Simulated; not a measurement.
# Unnamed-code run on a (101) slab of Yb (cut from a parent of space group no. 225; 8 atoms in the cell): self-consistent single point

Method: PBE, PAW files (plane waves; the unnamed code).

Input as run:

Unnamed-code input:
```yaml
crystal:
  lattice:
    - [5.331001, 0.000000, 0.000000]
    - [0.000000, 7.539174, 0.000000]
    - [0.000000, 0.000000, 21.779800]
  atoms:
    - { symbol: Yb, position: [0.000000, 0.625000, 0.455771] }
    - { symbol: Yb, position: [0.500000, 0.375000, 0.367313] }
    - { symbol: Yb, position: [0.000000, 0.125000, 0.455771] }
    - { symbol: Yb, position: [0.500000, 0.875000, 0.367313] }
    - { symbol: Yb, position: [0.000000, 0.125000, 0.632687] }
    - { symbol: Yb, position: [0.500000, 0.875000, 0.544229] }
    - { symbol: Yb, position: [0.000000, 0.625000, 0.632687] }
    - { symbol: Yb, position: [0.500000, 0.375000, 0.544229] }
basis:
  ecutwfc: 420.0 eV
kpoints:
  mp_grid: { grid: [8, 5, 1] }
hamiltonian:
  xc: pbe
  pseudopotentials: { paw: { folder: ./paw }, kind: paw }
scf:
  occupations: { method: gaussian, width: 0.1 eV }
output:
  forces: true
  eigenvalues: true
  stress: true
```

The program printed (abridged):

```
WARN dft: RAYON_NUM_THREADS=1 ignored (pool sized by the plan → 1); use --threads N
Pseudopotentials: kind: paw
Pseudopotential: Yb, paw, valence charge 24
Crystal: 8 atoms, lattice volume = 875.359 Å³
Basis set: ecut = 420 eV, 17113 PW (Γ), exchange–correlation on 72×108×300 points (8 copies of the dense FFT grid, shifted against one another)
Bands: 116, of which v1, the nominal top of the filled ones, is band 96 counted from 1 (95 counted from 0)
Symmetry: 16 space group operations
Space group: Pmmn (ITA 59), of the structure as read, at distance tolerance 9.6e-5 Å
k-points: 15 of 40
Initial density: superposition of atomic densities (neutral atoms: chi_scale 0, normalization atom)
Initial wavefunctions: pseudopotential atomic-orbital guess
Eigensolver: davidson
Functional: x = pbe(κ = 0.804, μ = 0.2195149727645171), c = pbe(β = 0.06672455060314922)
SCF iter   1: F=—  HF=-110363.768561 eV  |F-HF|=—  |Δ(HF+E_count)|=         —  Δρ=4.08e-2  dr2=2.41e1  ethr=3.10e-3  ⟨swp⟩=7.9  Hψ=7718  notcnv=0
all-band conjugate gradients solve this SCF's bands
preconditioner: auto → LDOS
SCF iter   2: F=—  HF=-110618.461554 eV  |F-HF|=—  |Δ(HF+E_count)|=    2.55e2  Δρ=1.14e0  dr2=1.20e4  ethr=3.10e-3  ⟨swp⟩=11.3  Hψ=44349  notcnv=0  recentre
automatic band count: the SCF goes on with 136 bands, as 116 were too few: the levels above may hold too much charge
SCF iter   3: F=—  HF=-110363.102165 eV  |F-HF|=—  |Δ(HF+E_count)|=    2.55e2  Δρ=3.87e-2  dr2=2.01e1  ethr=3.10e-3  ⟨swp⟩=11.5  Hψ=9186  notcnv=0  defer=9
SCF iter   4: F=—  HF=-110362.477201 eV  |F-HF|=—  |Δ(HF+E_count)|=   6.25e-1  Δρ=3.55e-2  dr2=1.74e1  ethr=3.10e-3  ⟨swp⟩=2.1  Hψ=2583  notcnv=0  defer=210
SCF iter   5: F=—  HF=-110361.482994 eV  |F-HF|=—  |Δ(HF+E_count)|=   9.94e-1  Δρ=3.13e-2  dr2=1.24e1  ethr=3.10e-3  ⟨swp⟩=2.9  Hψ=2518  notcnv=0  defer=453
SCF iter   6: F=—  HF=-110360.024575 eV  |F-HF|=—  |Δ(HF+E_count)|=    1.46e0  Δρ=1.81e-2  dr2=3.47e0  ethr=3.10e-3  ⟨swp⟩=5.1  Hψ=2998  notcnv=0  defer=453
SCF iter   7: F=—  HF=-110359.653836 eV  |F-HF|=—  |Δ(HF+E_count)|=   3.71e-1  Δρ=7.38e-3  dr2=7.58e-1  ethr=1.80e-3  ⟨swp⟩=3.9  Hψ=3506  notcnv=0  defer=428
SCF iter   8: F=—  HF=-110359.581724 eV  |F-HF|=—  |Δ(HF+E_count)|=   7.21e-2  Δρ=5.58e-3  dr2=3.58e-1  ethr=3.95e-4  ⟨swp⟩=3.7  Hψ=3132  notcnv=0  defer=428
   [... 7 lines left out ...]
SCF iter  16: F=—  HF=-110359.546923 eV  |F-HF|=—  |Δ(HF+E_count)|=   3.86e-5  Δρ=1.04e-4  dr2=8.78e-5  ethr=5.77e-7  ⟨swp⟩=1.4  Hψ=1668  notcnv=0  defer=425
SCF iter  17: F=—  HF=-110359.546616 eV  |F-HF|=—  |Δ(HF+E_count)|=   3.07e-4  Δρ=1.32e-5  dr2=2.11e-6  ethr=4.57e-8  ⟨swp⟩=2.1  Hψ=3157  notcnv=0  defer=425
SCF iter  18: F=—  HF=-110359.546617 eV  |F-HF|=—  |Δ(HF+E_count)|=   1.22e-6  Δρ=9.36e-6  dr2=7.62e-7  ethr=1.10e-9  ⟨swp⟩=2.1  Hψ=3043  notcnv=0  defer=425
SCF iter  19: F=—  HF=-110359.546617 eV  |F-HF|=—  |Δ(HF+E_count)|=   4.58e-7  Δρ=9.10e-6  dr2=7.02e-7  ethr=3.97e-10  ⟨swp⟩=2.1  Hψ=3085  notcnv=0  defer=425
SCF iter  20: F=—  HF=-110359.546617 eV  |F-HF|=—  |Δ(HF+E_count)|=   1.57e-8  Δρ=4.45e-6  dr2=1.57e-7  ethr=3.66e-10  ⟨swp⟩=2.3  Hψ=2824  notcnv=0  defer=425
SCF iter  21: F=-110359.546617 eV  HF=-110359.546617 eV  |F-HF|=1.78e-8  |Δ(HF+E_count)|=   4.45e-9  Δρ=1.86e-6  dr2=3.56e-8  ethr=5.21e-11  ⟨swp⟩=20.0  Hψ=18776  notcnv=0
SCF 1 converged in 21 iterations: F = -110359.546617 eV  dr2 = 3.56e-8
SCF converged after 21 iterations
Free energy (F): -110359.546617 eV
Harris-Foulkes:  -110359.546617 eV  (|F-HF|=1.78e-8)
Internal energy: -110359.496126 eV  (E = F + TS)
E sigma→0 (E₀):  -110359.521372 eV
Entropy (-TS):   -0.050491 eV (-6.311 meV/atom)
Fermi energy:    1.771806 eV
--- Per-component energies (eV) ---
  E_band       = -1718.107306
  E_kinetic    = 2700.858186
  E_local      = -184768.684901  (includes V_loc(G=0)·N_el)
  E_nonlocal   = 7728.884867
  E_hartree    = 88008.665254
  E_xc         = -1261.133075
  E_vxc        = -1462.653623  (∫ρ·V_xc dr)
  E_paw        = -60234.736430  (= ΣΔE_a)
  E_vpaw       = -1933.806078  (= ΣTr[D̂ρ^β])
  E_aug_tail   = 0.000091  (compensation charges beyond the density's cutoff)
  E_ewald      = 37466.649880
  E_smearing   = -0.050491  (= −TS)
  E_closure    = -0.000000  (closes the sum)
  Σ components = -110359.546617   (vs F -110359.546617, Δ=0.00e0)
--- Forces (eV/Å), atoms counted from 1 ---
  atom   1  Yb    -0.00000000     0.00000000     0.20318325
  atom   2  Yb    -0.00000000    -0.00000000     0.13989197
  atom   3  Yb    -0.00000000     0.00000000     0.20318325
  atom   4  Yb    -0.00000000    -0.00000000     0.13989197
  atom   5  Yb     0.00000000     0.00000000    -0.13989197
  atom   6  Yb     0.00000000    -0.00000000    -0.20318325
  atom   7  Yb     0.00000000     0.00000000    -0.13989197
  atom   8  Yb     0.00000000    -0.00000000    -0.20318325
  max |Σ_I F_I| component: 7.75e-26 eV/Å
--- Stress (GPa, compression-positive) ---
       -0.940038       0.000000       0.000000
        0.000000      -0.090751       0.000000
        0.000000       0.000000      -0.439287
  P = ⅓ Tr σ = -0.4900 GPa (-4.900 kbar)
  The stress holds the Pulay correction. Without it, at fixed plane waves, as pw.x and ABINIT print it: P = -0.5160 GPa
--- Band table (eV; the first three rows and the last of 15) ---
  k-point 0: bands = ["-50.1499", "-50.1499", "-50.1455", "-50.1455", "-49.9290", "-49.9212", "-49.9209", "-49.9209", "-22.6478", "-22.6478", "-22.6104", "-22.6014", "-22.5964", "-22.5964", "-22.5843", "-22.5761", "-22.5509", "-22.5509", "-22.4952", [...]
  k-point 1: bands = ["-50.1495", "-50.1495", "-50.1459", "-50.1459", "-49.9284", "-49.9225", "-49.9210", "-49.9201", "-22.6337", "-22.6336", "-22.6091", "-22.6005", "-22.5986", "-22.5951", "-22.5811", "-22.5737", "-22.5543", "-22.5532", "-22.5102", [...]
  k-point 2: bands = ["-50.1484", "-50.1483", "-50.1470", "-50.1470", "-49.9268", "-49.9247", "-49.9205", "-49.9201", "-22.6058", "-22.6028", "-22.5989", "-22.5982", "-22.5949", "-22.5930", "-22.5728", "-22.5675", "-22.5625", "-22.5597", "-22.5488", [...]
  k-point 14: bands = ["-50.1483", "-50.1483", "-50.1470", "-50.1470", "-49.9237", "-49.9237", "-49.9224", "-49.9224", "-22.6073", "-22.6073", "-22.6032", "-22.6032", "-22.5933", "-22.5933", "-22.5729", "-22.5729", "-22.5693", "-22.5693", [...]
```

The run converged in 21 iterations.

The starting cell comes from a database of computed structures (which also holds hypothetical and non-ambient phases and stackings), without a prior relaxation at this level. The slab is cut from that crystal, and its faces are unrelaxed. Its lattice was rescaled in the plane by a random factor within 2.5 % of one. Spin-orbit coupling is off. Spin polarisation is off.

Cost on one core of a shared machine: roughly 3 min.
